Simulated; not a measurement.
# Element substitutions in MoSe2

The parent structure is MoSe2 in the 2H-MoS2 type structure (space group P6_3/mmc, No. 194; a = 3.228 Å, c = 12.347 Å; layered, stacked along the Cartesian z axis).

Each row replaces one element on all its sites; cell and atoms are relaxed.

All numbers come from PBEsol-D3(BJ) (PAW, scalar-relativistic without spin-orbit coupling).

| change | band gap | volume per atom |
|---|---|---|
| base | 0.54 eV | 18.57 Å³ |
| Mo → Re | zero | 17.64 Å³ |
| Se → Te | 0.33 eV | 22.69 Å³ |
| Mo → W | 0.68 eV | 18.70 Å³ |

Spin-orbit coupling, missing from the scalar runs, can matter with Te and W. No phonon test of stability was made. As relaxed here, ReSe2 is a hypothetical phase, not in the database extracts checked. All final runs are without spin polarisation. ReSe2 has a high density of states at the Fermi level and may be magnetic at this level.
